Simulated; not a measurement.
InAs: biaxial strain −2.00 %, plane normal [001], relaxed out of plane

Consider InAs in the zinc blende structure (space group F-43m, No. 216; a = 6.186 Å). Axes: x, y, z lie along the cube axes.

Modification: biaxial strain −2.00 %, plane normal [001], relaxed out of plane (Cartesian); in-plane vectors clamped, the third vector and the atoms free.

Calculations: plane-wave PAW DFT at the PBE level (unnamed code 420 eV), scalar-relativistic without spin-orbit coupling. k-mesh 9×9×9 (Γ-centred); smearing 0.05 eV (Fermi–Dirac).

The space group becomes I-4m2 (No. 119) (base: F-43m (No. 216)) and the shortest interatomic distance drops by 0.0164 Å, from 2.679 Å to 2.662 Å. The energy goes up by 5.3 meV/atom and the pressure (mean of the normal stresses, compression positive) goes from zero to 1.0 GPa. The band gap remains zero and the out-of-plane strain comes out as +2.10 % (rough).

Cost of the whole job for the changed cell (relaxation, final SCF and bands): about 22 core-seconds (a rough figure).

A case with no gap was solved on a k-mesh chosen for an insulator, which is coarse for it. Without a gap, meshes like the base's 9×9×9 leave anisotropic stresses uncertain by several tenths of a GPa, and small strain energies with them. No phonon test of stability was made. All final runs are without spin polarisation. A zero or small gap of InAs can be the functional's error rather than a property of the material.
